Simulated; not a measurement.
**A constructed model of the (110) surface of bcc Mo, a cell of two sites (a+b, b-a) surface alloy, In on one Mo site of the top plane (bottom of the slab: a bare face, its two planes held)**

All values below come from PBE (plane waves to 420 eV, PAW).

Model: 12-atom slab, 11.1 Å thick at the start with caps and adatoms (thin: gaps and levels are the slab's own), 12x9x1 mesh, Fermi-Dirac 0.1 eV, dipole correction, 4 atoms held, the rest relaxed; symmetry of the start imposed; no spin, no spin-orbit, no U. It is one candidate, not shown to be the stable structure of the face.

```yaml
work_function_of_the_top_face: 4.29 eV
energy_released_by_relaxation: 0.67 eV
cost: very roughly 10 core-minutes
```
